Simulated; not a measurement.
Results of r²SCAN+rVV10 (PAW) for Nb2O5 (C2/m, No. 12, 7 atoms in the cell; start mp-1595).

Run with plane-wave cutoff 560 eV, 10×10×8 k mesh (along the axes of the cell as run), Fermi–Dirac smearing 0.01 eV, no spin polarisation, scalar-relativistic PAW data made under PBE.

Cell (relaxed at this level):

```cif
data_Nb2O5
_chemical_formula_sum 'Nb2 O5'
_space_group_name_H-M_alt 'P 1'
_space_group_IT_number 1
_cell_length_a 6.71364
_cell_length_b 6.71364
_cell_length_c 3.96943
_cell_angle_alpha 90.699
_cell_angle_beta 90.699
_cell_angle_gamma 33.026
loop_
_space_group_symop_operation_xyz
  'x, y, z'
loop_
_atom_site_label
_atom_site_type_symbol
_atom_site_fract_x
_atom_site_fract_y
_atom_site_fract_z
_atom_site_occupancy
Nb1 Nb 0.85359 0.85359 0.93330 1
Nb2 Nb 0.14641 0.14641 0.06670 1
O1 O 0.85087 0.85087 0.48595 1
O2 O 0.14913 0.14913 0.51405 1
O3 O 0.00000 0.00000 0.00000 1
O4 O 0.68477 0.68477 0.00385 1
O5 O 0.31523 0.31523 0.99615 1
```

### Question
Estimate the band gap and Γ–Γ gap that the calculation returns.

### Answer

* **band gap**: 2.71 eV (on the SCF k mesh)
* **Γ–Γ gap**: 3.70 eV

Note: the relaxation could not lower the start's symmetry, so the cell can be a saddle point above a distorted one.

Spin–orbit coupling is not included.

A start named mp-… is a Materials Project structure, which need not be a measured phase.
